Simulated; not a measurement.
Base system: TaN in the rock salt structure (space group Fm-3m, No. 225; a = 4.4170 Å). Axes: x, y, z lie along the cube axes.

Computed with PBE, PAW, 420 eV (spin-orbit coupling left out).

For the base:

The shortest interatomic distance is 2.209 Å. The pressure is 0.0 GPa and the band gap is zero.

Now apply this change: biaxial strain +1.49 %, plane normal [001], relaxed out of plane (Cartesian); in-plane vectors clamped, the third vector and the atoms free.

**Question.** Estimate the effect on the shortest interatomic distance.

**Answer.** The shortest interatomic distance drops by 0.013 Å to 2.196 Å.

**Question.** How does this affect the pressure?

**Answer.** The pressure (mean of the normal stresses, compression positive) goes from zero to -7.1 GPa.

**Question.** What happens to the energy relative to the base?

**Answer.** The energy increases by 11 meV/atom.

**Question.** Estimate the effect on the band gap.

**Answer.** The band gap remains zero.

Without a gap, meshes like the base's 18×18×18 leave anisotropic stresses uncertain by several tenths of a GPa, and small strain energies with them. Stability against distortions was not tested. All final runs are without spin polarisation. This is not the structure that TaN has at room temperature and ambient pressure.
